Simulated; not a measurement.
CdTe, element substitutions

Take CdTe in the zinc blende structure (space group F-43m, No. 216) as the base.

```
CdTe
1.0
    0.00000     3.24476     3.24476
    3.24476     0.00000     3.24476
    3.24476     3.24476     0.00000
Te Cd
1 1
Direct
  0.75000   0.75000   0.75000
  0.00000   0.00000   0.00000
```

Each row replaces one element on all its sites; cell and atoms are relaxed.

Levels (PAW, earlier PAW set): PBEsol (420 eV, without spin-orbit coupling); r2SCAN (500 eV, no SOC); PBEsol+SOC (420 eV, but 600 eV for CdPt; spin-orbit coupling included).

Band gaps by level, all at the geometries relaxed with PBEsol:

```csv
case,PBEsol,r2SCAN,PBEsol+SOC
base,0.65 eV,1.26 eV,0.38 eV
Te → Cr,zero,zero,–
Te → Se,0.48 eV,1.09 eV,0.36 eV
Te → Pt,zero,zero,zero
```

The magnetic state is the one reached from the starting moments; the real material's order can differ, and small cells can't hold many antiferromagnetic ones. Single points use the geometry relaxed with PBEsol. The spin-orbit shifts are approximate. Spin-orbit coupling, missing from the scalar runs, can matter with Pt and Te. No phonon test of stability was made. As relaxed here, CrCd and CdPt are hypothetical phases, not in the database extracts checked. Spin-polarised in the final run: PBEsol CrCd and r2SCAN CrCd; the other scalar runs are not.
